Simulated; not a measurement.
Consider the energy of the reaction as written. Reaction: 2 Te (P3₁21) + Mo (bcc) → cell A. A negative value means that the right-hand side lies lower.

Cell A: a layer of MoTe2 (P6₃/mmc), 3 atoms, hexagonal cell of 3.50 Å (10.6 Å²), symmetry P-6m2, 3.6 Å thick under 16 Å of vacuum, in-plane vectors held at the crystal's; planes from bottom to top: Te | Mo | Te; all atoms within 0.5 Å of the crystal's sites, so no reconstruction; spin state with PBE: run without spin, k-point mesh 10×10×1.
```yaml
crystal:
  lattice:
    - [3.49659, 0.00000, 0.00000]
    - [-1.74830, 3.02814, 0.00000]
    - [0.00000, 0.00000, 19.34722]
  atoms:
    - { symbol: Te, position: [0.33333, 0.66667, 0.40595] }
    - { symbol: Mo, position: [0.66667, 0.33333, 0.50000] }
    - { symbol: Te, position: [0.33333, 0.66667, 0.59405] }
```

Reference: Te (P3₁21), 3 atoms in the cell; metallic (partly filled levels) with PBE, k-point mesh 12×12×6 on the run's own vectors. Conventional cell: a = b = 4.316 Å, c = 5.967 Å, α = β = 90.00°, γ = 120.00°.

Reference: Mo (bcc, Im-3m), 1 atom in the cell; spin state with PBE: run without spin, k-point mesh 26×26×26 on the run's own vectors. Conventional cell: a = b = c = 3.131 Å, α = β = γ = 90.00°.

Computed with an electronic-structure code (plane waves, PAW), the program's default PAW set, cutoff 420 eV, 500 eV for r2SCAN. The structures are at rest with PBE+D3(BJ), within the held lattices; other levels are single points on them. HSE06 runs on coarser k-point meshes, mended by the PBE difference between the two meshes. Some cells are metallic or hold partly filled levels, where a hybrid on a coarse mesh is less sure. Neutral cells; Fermi-Dirac smearing of at most 0.10 eV in the solids, energies taken to zero width. The lattices are those relaxed with PBE+D3(BJ), so at other levels the solids can be strained, which adds to the spread. A dispersion term (D3(BJ), or D4 for r2SCAN) was computed beside these levels and is taken off wherever the name lacks it. Nuclei at rest; no vibrational terms. The runs are scalar-relativistic, without spin-orbit coupling. No Hubbard U is applied. The state moves with the level: Te (P3₁21) is free of partly filled levels with HSE06 but metallic or partly filled with PBE.

**Question.** Predict the value from r2SCAN.

**Answer.** -0.90 eV, for 2 Te (P3₁21) + Mo (bcc) → cell A.

**Question.** List the value at the remaining levels and say how far they part.

**Answer.** 
```tsv
Level	value (eV)	less r2SCAN
PBE	-0.82	0.08
PBE+D3(BJ)	-0.39	0.51
r2SCAN+D4	-0.74	0.16
HSE06	-1.06	-0.16
```

The levels span 0.67 eV, from HSE06 (-1.06) to PBE+D3(BJ) (-0.39).

The program is a quantum-chemistry and plane-wave code.
